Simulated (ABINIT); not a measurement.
## A self-consistent single point of CaAlSiH (P3m1, 4 atoms in the cell) with ABINIT

Computed with PBEsol, norm-conserving pseudopotentials (PseudoDojo nc-sr-04 PBEsol standard) (plane waves; ABINIT).

Input:

```
# CaAlSiH, PseudoDojo nc-sr-04 PBEsol standard
pp_dirpath "./"
pseudos "Ca.upf, Al.upf, Si.upf, H.upf"
acell 7.8061751191 7.8061751191 8.8517322808
rprim
         1.0000000000    0.0000000013    0.0000000000
        -0.5000000011    0.8660254031    0.0000000000
         0.0000000000    0.0000000000    1.0000000000
natom 4
ntypat 4
znucl 20 13 14 1
typat 1 2 3 4
xcart
         0.0000000000    0.0000000000    0.0496237262
         2.0654249872    1.1924736758    2.1411649498
        -0.0000000030    2.3849473464    2.6507051551
         2.0654249872    1.1924736758    0.3924368303
      Angstrom
ecut 980 eV
occopt 3
tsmear 0.00036749
nband 14
kptopt 1
ngkpt 4 4 3
nshiftk 1
shiftk 0 0 0
nstep 50
tolvrs 1.0e-10
prtwf 0
prtden 0
enunit 2
```

Output, abridged:

```
 Symmetries : space group P3 m 1 (#156); Bravais hP (primitive hexag.)

 -outvars: echo values of preprocessed input variables --------
            acell      7.8061751191E+00  7.8061751191E+00  8.8517322808E+00 Bohr
             ecut      3.60143389E+01 Hartree
           enunit           2
              ixc     -116133
         kptrlatt        4    0    0      0    4    0      0    0    3
          kptrlen      2.65551968E+01
            natom           4
            nband          14
            ngfft          45      45      48
             nkpt           9
            nstep          50
             nsym           6
           ntypat           4
           occopt           3
            rprim      1.0000000000E+00  1.3000000000E-09  0.0000000000E+00
                      -5.0000000110E-01  8.6602540310E-01  0.0000000000E+00
                       0.0000000000E+00  0.0000000000E+00  1.0000000000E+00
          spgroup         156
           tolvrs      1.00000000E-10
           tsmear      3.67490000E-04 Hartree
            typat      1  2  3  4
             xred      0.0000000000E+00  0.0000000000E+00  1.0594000048E-02
                       6.6666666667E-01  3.3333333333E-01  4.5711000199E-01
                       3.3333333333E-01  6.6666666667E-01  5.6589000246E-01
                       6.6666666667E-01  3.3333333333E-01  8.3780000366E-02
            znucl       20.00000   13.00000   14.00000    1.00000

== DATASET  1 ==================================================================

 Real(R)+Recip(G) space primitive vectors, cartesian coordinates (Bohr,Bohr^-1):
 R(1)=  7.8061751  0.0000000  0.0000000  G(1)=  0.1281037  0.0739607  0.0000000
 R(2)= -3.9030876  6.7603460  0.0000000  G(2)= -0.0000000  0.1479214  0.0000000
 R(3)=  0.0000000  0.0000000  8.8517323  G(3)=  0.0000000  0.0000000  0.1129722
 Unit cell volume ucvol=  4.6712755E+02 bohr^3
 Angles (23,13,12)=  9.00000000E+01  9.00000000E+01  1.20000000E+02 degrees

 getcut: wavevector=  0.0000  0.0000  0.0000  ngfft=  45  45  48
         ecut(hartree)=     36.014   => boxcut(ratio)=   2.00729

12 -116133 2 -1 1746                          pspcod,pspxc,lmax,lloc,mmax
     nproj     2     2     2

12 -116133 2 -1 1876                          pspcod,pspxc,lmax,lloc,mmax
     nproj     2     2     2

12 -116133 2 -1 1510                          pspcod,pspxc,lmax,lloc,mmax
     nproj     2     2     2

12 -116133 1 -1 1180                          pspcod,pspxc,lmax,lloc,mmax
     nproj     2     1     0

   3.84597040E+02                                ecore*ucvol(ha*bohr**3)

_setup2: Arith. and geom. avg. npw (full set) are    4824.354    4824.336

--- !BeginCycle
solver: {iscf: 7, nstep: 50, nline: 4, wfoptalg: 0, }
tolerances: {tolvrs: 1.00E-10, }
...

     iter   Etot(hartree)      deltaE(h)  residm     vres2
 ETOT  1  -45.788435244352    -4.579E+01 6.050E-02 1.058E+02
 ETOT  2  -45.826163105071    -3.773E-02 1.530E-02 1.263E+01
 ETOT  3  -45.827312172147    -1.149E-03 5.454E-03 4.477E-01
 ETOT  4  -45.827347350038    -3.518E-05 4.655E-03 4.112E-02
 ETOT  5  -45.827351031171    -3.681E-06 2.019E-03 2.235E-03
 ETOT  6  -45.827351493438    -4.623E-07 1.542E-03 1.354E-04
   [... 2 lines left out ...]
 ETOT  9  -45.827351525070    -2.638E-10 7.055E-04 1.450E-07
 ETOT 10  -45.827351525107    -3.733E-11 1.216E-03 4.563E-09
 ETOT 11  -45.827351525112    -4.334E-12 6.616E-04 9.703E-10
 ETOT 12  -45.827351525112    -4.974E-14 9.649E-04 1.282E-10
 ETOT 13  -45.827351525113    -9.308E-13 5.505E-04 6.782E-12

 At SCF step   13       vres2   =  6.78E-12 < tolvrs=  1.00E-10 =>converged.

 Cartesian components of stress tensor (hartree/bohr^3)
  sigma(1 1)=  3.28065176E-05  sigma(3 2)=  0.00000000E+00
  sigma(2 2)=  3.28065177E-05  sigma(3 1)=  0.00000000E+00
  sigma(3 3)=  6.39628644E-05  sigma(2 1)= -5.35535844E-14

 ----iterations are completed or convergence reached----

 reduced coordinates (array xred) for    4 atoms
       0.000000000000      0.000000000000      0.010594000048
       0.666666666667      0.333333333333      0.457110001986
       0.333333333333      0.666666666667      0.565890002461
       0.666666666667      0.333333333333      0.083780000366
 cartesian forces (eV/Angstrom) at end:
    1     -0.00000000000000     0.00000000000000    -0.12656169481085
    2      0.00000000000000    -0.00000000000000     0.21958455502405
    3     -0.00000000000000     0.00000000000000     0.01167890351957
    4      0.00000000000000    -0.00000000000000    -0.10470176373277
 frms,max,avg= 7.9232830E-02 2.1958456E-01   0.000E+00  0.000E+00  4.050E-07 e/A
 length scales=  7.806175119100  7.806175119100  8.851732280800 bohr
              =  4.130849959290  4.130849959290  4.684134979540 angstroms
 Fermi (or HOMO) energy (hartree) =   0.21086   Average Vxc (hartree)=  -0.34762
 Eigenvalues (hartree) for nkpt=   9  k points:
 kpt#   1, nband= 14, wtk=  0.02083, kpt=  0.0000  0.0000  0.0000 (reduced coord)
  -1.29841   -0.60560   -0.60190   -0.60190   -0.15915    0.04001    0.13814    0.17516
   0.17516    0.26307    0.30188    0.30189    0.34153    0.34210
      occupation numbers for kpt#   1
   2.00000    2.00000    2.00000    2.00000    2.00000    2.00000    2.00000    2.00000
   2.00000    0.00000    0.00000    0.00000    0.00000    0.00000
 prteigrs : prtvol=0 or 1, do not print more k-points.

 Fermi (or HOMO) energy (eV) =   5.73786   Average Vxc (eV)=  -9.45923
 Eigenvalues (   eV  ) for nkpt=   9  k points:
 kpt#   1, nband= 14, wtk=  0.02083, kpt=  0.0000  0.0000  0.0000 (reduced coord)
 -35.33159  -16.47930  -16.37841  -16.37841   -4.33072    1.08874    3.75895    4.76630
   4.76630    7.15860    8.21465    8.21473    9.29338    9.30890
 prteigrs : prtvol=0 or 1, do not print more k-points.

--- !EnergyTerms
comment             : Components of total free energy in Hartree
kinetic             :  1.62044846897078E+01
hartree             :  9.90259892193806E+00
xc                  : -1.02421336590474E+01
Ewald energy        : -3.08848238036253E+01
psp_core            :  8.23323394035270E-01
local_psp           : -3.57739647882508E+01
non_local_psp       :  4.14316372012957E+00
internal            : -4.58273515251128E+01
'-kT*entropy'       :  2.82235908706744E-16
total_energy        : -4.58273515251128E+01
total_energy_eV     : -1.24702565363700E+03
band_energy         : -5.70404556741917E+00
...

-Cartesian components of stress tensor (GPa)         [Pressure= -1.2708E+00 GPa]
- sigma(1 1)=  9.65200909E-01  sigma(3 2)=  0.00000000E+00
- sigma(2 2)=  9.65200913E-01  sigma(3 1)=  0.00000000E+00
- sigma(3 3)=  1.88185212E+00  sigma(2 1)= -1.57560058E-09

 Calculation completed.
```

The run converged in 13 iterations.

The starting cell comes from a database of computed structures (which also holds hypothetical and non-ambient phases and stackings), without a prior relaxation at this level. Its lattice was rescaled by up to half a per cent. One atom was moved a little off its site on purpose.
